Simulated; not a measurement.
**What biaxial strain +2.00 %, plane normal [001], relaxed out of plane does to MgO**

The parent structure is MgO in the rock salt structure (space group Fm-3m, No. 225; a = 4.254 Å). Axes: x, y, z lie along the cube axes.

One thing is altered: tensile biaxial strain of 2.00 % in the plane normal to [001], as in epitaxy on a mismatched substrate; the out-of-plane cell vector and the atoms relax.

All numbers come from PBE (PAW; 420 eV plane waves; no spin-orbit coupling). k-mesh 13×13×13 (Γ-centred); smearing 0.05 eV (Fermi–Dirac).

| quantity | base | changed | shift |
|---|---|---|---|
| volume per atom | 9.62 Å³ | 9.88 Å³ | +0.26 Å³ |
| space group | Fm-3m (No. 225) | I4/mmm (No. 139) | – |
| shortest interatomic distance | 2.127 Å | 2.100 Å | -0.027 Å |
| energy relative to the base (free energy F) | 0 meV/atom | +6.6 meV/atom | +6.6 meV/atom |
| pressure (mean of the normal stresses, compression positive) | 0.1 kbar | -34.7 kbar | -34.8 kbar |
| band gap | 4.46 eV | 4.19 eV | -0.276 eV |
| gap character | direct at Γ | direct at Γ | – |
| electron mass | 0.34 mₑ (at Γ) | 0.34 mₑ out of plane, 0.32 mₑ in plane (at Γ) | – |
| valence-band top at Γ (three highest levels, from the VBM) | 0.00, 0.00, 0.00 eV | 0.00, 0.00, -0.08 eV | – |
| out-of-plane strain | – | -1.27 % | – |
| ratio −ε⊥/ε∥ | – | 0.63 | – |
| mean in-plane stress (compression positive) | – | -5.2 GPa | – |

Effective masses come from finite differences of ±0.01 Å⁻¹. Whether these cells are dynamically stable was not tested. k-point labels follow each cell's own Brillouin zone.
